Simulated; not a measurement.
A computed series for Cd: response to strain

Take Cd in the hcp (Mg type) structure (space group P6_3/mmc, No. 194; a = 3.0294 Å, c = 5.7589 Å; relaxed with 0.1 eV smearing) as the base. Axes: x lies along a and z along c of the hexagonal cell.

Strains are applied to the cell and any free atomic positions relax; under biaxial strain the out-of-plane vector relaxes too.

The values are results of PBE (PAW, no SOC), not measurements.

Notes on the quantities. in-plane stress: mean in-plane stress (compression positive).

| case | out-of-plane strain | shortest interatomic distance | in-plane stress |
|---|---|---|---|
| base | – | 5.725 bohr | – |
| biaxial strain −3.00 %, plane normal [001], relaxed out of plane | +4.82 % | 5.553 bohr | +3.1 GPa |
| biaxial strain −2.50 %, plane normal [001], relaxed out of plane | +3.83 % | 5.582 bohr | +2.5 GPa |
| biaxial strain −2.00 %, plane normal [001], relaxed out of plane | … | … | … |
| biaxial strain −1.50 %, plane normal [001], relaxed out of plane | +2.21 % | 5.639 bohr | +1.4 GPa |
| biaxial strain −0.50 %, plane normal [001], relaxed out of plane | +0.77 % | 5.696 bohr | +0.4 GPa |
| biaxial strain +1.00 %, plane normal [001], relaxed out of plane | -1.58 % | 5.782 bohr | -0.6 GPa |
| biaxial strain +1.50 %, plane normal [001], relaxed out of plane | -2.46 % | 5.811 bohr | -0.8 GPa |
| biaxial strain +2.00 %, plane normal [001], relaxed out of plane | -3.42 % | 5.839 bohr | -0.9 GPa |
| biaxial strain +3.00 %, plane normal [001], relaxed out of plane | -5.20 % | 5.897 bohr | -1.0 GPa |

### Question
Some entries are withheld; estimate them.

### Answer

- biaxial strain −2.00 %, plane normal [001], relaxed out of plane, out-of-plane strain: +2.97 %
- biaxial strain −2.00 %, plane normal [001], relaxed out of plane, shortest interatomic distance: 5.610 bohr
- biaxial strain −2.00 %, plane normal [001], relaxed out of plane, in-plane stress: +1.9 GPa

Stability against distortions was not tested.
